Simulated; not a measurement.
Starting structure for the (31-40) surface of hcp Mg in its 1x1 cell, outermost plane spacing 0.51 Å in the ideal cut.

```xyz
28
Lattice="5.1791 0.0000 0.0000 0.0000 11.5342 0.0000 0.0000 0.0000 27.0000" Properties=species:S:1:pos:R:3 pbc="T T T"
Mg     1.2948     1.7745     8.2494
Mg     3.8843     3.5490     8.7617
Mg     1.2948    10.2033     9.0178
Mg     3.8843     0.4436     9.5300
Mg     1.2948     7.0980     9.7862
Mg     3.8843     8.8725    10.2984
Mg     1.2948     3.9926    10.5545
Mg     3.8843     5.7671    11.0668
Mg     1.2948     0.8872    11.3229
Mg     3.8843     2.6617    11.8352
Mg     1.2948     9.3161    12.0913
Mg     3.8843    11.0906    12.6036
Mg     1.2948     6.2107    12.8597
Mg     3.8843     7.9852    13.3719
Mg     1.2948     3.1054    13.6281
Mg     3.8843     4.8799    14.1403
Mg     1.2948     0.0000    14.3964
Mg     3.8843     1.7745    14.9087
Mg     1.2948     8.4289    15.1648
Mg     3.8843    10.2033    15.6771
Mg     1.2948     5.3235    15.9332
Mg     3.8843     7.0980    16.4455
Mg     1.2948     2.2181    16.7016
Mg     3.8843     3.9926    17.2138
Mg     1.2948    10.6470    17.4700
Mg     3.8843     0.8872    17.9822
Mg     1.2948     7.5416    18.2383
Mg     3.8843     9.3161    18.7506
```

Calculation: PBE (plane waves to 420 eV, PAW).

Slab: 28 atoms, 10.5 Å thick at the start; k 7x4x1, smearing 0.1 eV, dipole-corrected; all atoms relaxed; held to the start's symmetry, so lower structures may exist; no spin, no spin-orbit, no U.

Task: Which atoms move most when this structure relaxes, how far, and what energy is gained?

Result: the energy falls by 0.12 eV. Moves over a fifth of the largest (Å, atoms counted from 1):

```csv
atom,Δx,Δy,Δz
Mg1,0.00,0.03,0.18
Mg28,0.00,-0.03,-0.18
Mg2,0.00,-0.08,0.09
Mg3,0.00,0.03,0.11
Mg26,0.00,-0.03,-0.11
Mg27,0.00,0.08,-0.09
Mg6,0.00,-0.01,-0.10
Mg9,0.00,0.04,0.09
Mg20,0.00,-0.04,-0.09
Mg23,0.00,0.01,0.10
Mg8,0.00,0.02,-0.07
Mg21,0.00,-0.02,0.07
Mg4,0.00,-0.04,-0.06
Mg14,0.00,-0.03,-0.06
Mg15,0.00,0.03,0.06
Mg25,0.00,0.04,0.06
Mg5,0.00,0.04,0.05
Mg7,0.00,0.06,-0.01
Mg11,0.00,0.01,0.06
Mg12,0.00,-0.03,-0.05
Mg17,0.00,0.03,0.05
Mg18,0.00,-0.01,-0.06
Mg22,0.00,-0.06,0.01
Mg24,0.00,-0.04,-0.05
```

Path of the relaxation:

```json
[
 {"step": "1", "E − E_final (eV)": "0.122", "largest force component (eV/Å)": "0.182"},
 {"step": "2", "E − E_final (eV)": "0.028", "largest force component (eV/Å)": "0.086"},
 {"step": "3", "E − E_final (eV)": "0.000", "largest force component (eV/Å)": "0.018"},
 {"step": "4", "E − E_final (eV)": "0.000", "largest force component (eV/Å)": "0.018"}
]
```
